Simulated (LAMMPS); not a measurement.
Atomistic model of a symmetric tilt boundary about [001] in SiC (zinc blende), boundary plane (510) of one grain on (5-10) of the other.

Method: classical force field (static), pair style gw, file SiC.gw; code LAMMPS.

The boundary energy (lowest found) is 1.41 J/m², the excess volume is -0.01 Å and the Σ is 13. The rotation about the axis is 22.62 °. The disorientation (full cubic symmetry) comes out as 22.62 °. The largest excess energy of an atom comes out as 1.2 eV and the lattice constant at 0 K is 4.360 Å. The cost is about 15 core-minutes (a rough figure).

Potential: file SiC.gw of the LAMMPS distribution.

Caution: the lowest energy was reached by 1 of 60 starts, so a lower structure may have been missed. Caution: in zinc blende a boundary also has a polarity, which the axes of the two grains fix.
